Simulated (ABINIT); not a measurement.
## Short convergence ladders for ZrB2 (P6mm, 3 atoms in the cell)

```
ZrB2
1.0
    1.59292    -2.75903     0.00000
    1.59292     2.75903     0.00000
    0.00000     0.00000     3.54765
Zr B
1 2
Direct
  0.00000   0.00000   0.01409
  0.33333   0.66667   0.50000
  0.66667   0.33333   0.50000
```

Base method: PBE, norm-conserving pseudopotentials (PseudoDojo nc-sr-05 PBE standard) (plane waves; ABINIT).

Base settings: pseudos = [Zr.upf, B.upf]; ecut = 1034 eV; occopt = 3; tsmear = 0.00367493 Ha; ngkpt = 6 6 4; nshiftk = 1; shiftk = 0 0 0; potentials = PseudoDojo nc-sr-05 PBE standard; nband = 14; kptopt = 1.

The count of work is k-points × plane waves × bands × iterations; it is no time. Core times come from one kind of shared machine, to one figure; runs under 30 s give none.

**The k-point mesh**

The second cell is the first with its lattice scaled by 0.98.

Only quantities that move along the ladder and can be compared are tabulated.

```csv
ngkpt,free energy less the last step's (meV/atom),energy of the compressed cell less the first (meV/atom),pressure (GPa),largest difference of a force vector from the last step's (eV/Å),count of work / last,core time / last (rough)
2 2 2,167.93,19.64,-2.41,0.905,0.027,–
3 3 3,-14.95,17.66,-2.89,0.066,0.075,–
5 5 4,8.70,20.39,-2.17,0.045,0.19,–
6 6 4,14.37,20.58,-2.11,0.064,0.26,0.3
7 7 5,7.48,20.39,-2.16,0.020,0.30,0.3
11 11 9,0.00,19.72,-2.33,0.000,1.0,1
```

Coarsest ngkpt that holds the forces within 0.01 eV/Å: not settled: the last two steps still differ by 0.020 eV/Å, over half the tolerance, so the ladder does not show it.

Coarsest ngkpt that holds the free energy within 5 meV/atom: not settled: the last two steps still differ by 7.5 meV/atom, over half the tolerance, so the ladder does not show it.

Coarsest ngkpt that holds the pressure within 0.5 GPa of the last step, with all finer ones: 5 5 4, at 0.19 of the last step's count of work; the step before is off by 0.56 GPa.

**The k-point mesh at a smearing width of 0.02 eV**

In this ladder: tsmear = 0.00073499 Ha.

Only quantities that move along the ladder and can be compared are tabulated.

| ngkpt | free energy less the last step's (meV/atom) | pressure (GPa) | largest difference of a force vector from the last step's (eV/Å) | count of work / last | core time / last (rough) |
|---|---|---|---|---|---|
| 4 4 3 | 17.05 | -2.12 | 0.027 | 0.038 | – |
| 6 6 5 | 15.28 | -2.15 | 0.047 | 0.100 | 0.1 |
| 9 9 7 | 3.58 | -2.28 | 0.004 | 0.23 | 0.3 |
| 13 13 10 | 0.16 | -2.33 | 0.009 | 0.60 | 0.6 |
| 16 16 12 | 0.00 | -2.35 | 0.000 | 1.0 | 1 |

Coarsest ngkpt that holds the free energy within 1 meV/atom of the last step, with all finer ones: 13 13 10; the step before is off by 3.6 meV/atom.

Coarsest ngkpt that holds the pressure within 0.1 GPa of the last step, with all finer ones: 9 9 7, at 0.23 of the last step's count of work and about 0.3 of the last step's time; the step before is off by 0.20 GPa.

Coarsest ngkpt that holds the forces within 0.02 eV/Å of the last step, with all finer ones: 9 9 7, at 0.23 of the last step's count of work and about 0.3 of the last step's time; the step before is off by 0.047 eV/Å.

Two neighbours can agree and both be off: 4 4 3 and 6 6 5 differ by only about 0.03 GPa in the pressure, yet both lie 0.20 GPa or more from the last step.

**The k-point mesh at a smearing width of 0.3 eV**

In this ladder: tsmear = 0.0110248 Ha.

Only quantities that move along the ladder and can be compared are tabulated.

```csv
ngkpt,free energy less the last step's (meV/atom),pressure (GPa),largest difference of a force vector from the last step's (eV/Å),count of work / last,core time / last (rough)
4 4 3,11.76,-1.85,0.031,0.038,–
6 6 5,4.79,-1.79,0.016,0.100,0.1
9 9 7,0.52,-1.93,0.001,0.23,0.2
13 13 10,-0.03,-1.97,0.001,0.60,0.6
16 16 12,0.00,-1.97,0.000,1.0,1
```

Coarsest ngkpt that holds the free energy within 2 meV/atom of the last step, with all finer ones: 9 9 7, at 0.23 of the last step's count of work and about 0.2 of the last step's time; the step before is off by 4.8 meV/atom.

Coarsest ngkpt that holds the forces within 0.005 eV/Å of the last step, with all finer ones: 9 9 7, at 0.23 of the last step's count of work and about 0.2 of the last step's time; the step before is off by 0.016 eV/Å.

Coarsest ngkpt that holds the pressure within 0.1 GPa of the last step, with all finer ones: 9 9 7, at 0.23 of the last step's count of work and about 0.2 of the last step's time; the step before is off by 0.18 GPa.

On the base run: the starting cell has typed, rounded lattice constants, without a prior relaxation at this level. Its lattice was rescaled by up to half a per cent. One atom was moved a little off its site on purpose. Without a gap this mesh is coarse (it stands for a supercell whose shortest vector is 14 Å).
